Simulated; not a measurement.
## TeO₂ (P4₁2₁2, No. 92)

Calculation: PBE-D4 (plane waves, PAW).

Numerical settings: plane-wave cutoff 500 eV, scalar-relativistic PAW data made under PBE.

Cell: relaxed at this level.

For TeO₂ (P4₁2₁2, No. 92), the volume per atom is 14.75 Å³/atom and the equilibrium lattice constant a is 4.851 Å. The lattice parameter c comes out as 7.523 Å.

Spin–orbit coupling is not included.

Computed values are for the static lattice.
